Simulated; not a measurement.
# C under a change: pressure 4.5 GPa

Base system: C in the diamond structure (space group Fd-3m, No. 227; a = 3.532 Å).

The change: a hydrostatic pressure of 4.5 GPa.

Level of theory: LDA, PAW, cutoff 420 eV, no SOC. Γ-centred 16×16×16 mesh, Fermi–Dirac width 0.05 eV.

The volume per atom decreases by 0.052 Å³ (5.51 Å³ → 5.45 Å³) and the lattice parameter a falls by 0.011 Å (3.532 Å → 3.521 Å). The shortest interatomic distance drops by 0.005 Å, from 1.529 Å to 1.524 Å and the enthalpy H = E + PV relative to the base's energy comes out as +0.15 eV/atom. The band gap increases by 0.024 eV, from 4.17 eV to 4.20 eV and the smallest direct gap goes up by 0.03 eV, from 5.62 eV to 5.65 eV. The width of the top valence band increases by 0.083 eV (8.62 eV → 8.71 eV).

Final structure:

```xyz
2
Lattice="0.0000 1.7603 1.7603 1.7603 0.0000 1.7603 1.7603 1.7603 0.0000" Properties=species:S:1:pos:R:3 pbc="T T T"
C      0.0000     0.0000     0.0000
C      0.8801     0.8801     0.8801
```

Cost of the whole job for the changed cell (relaxation, final SCF and bands): around 11 core-seconds (rough).

Load acts through the strain it causes; cell and atoms are relaxed under it. No phonon test of stability was made.
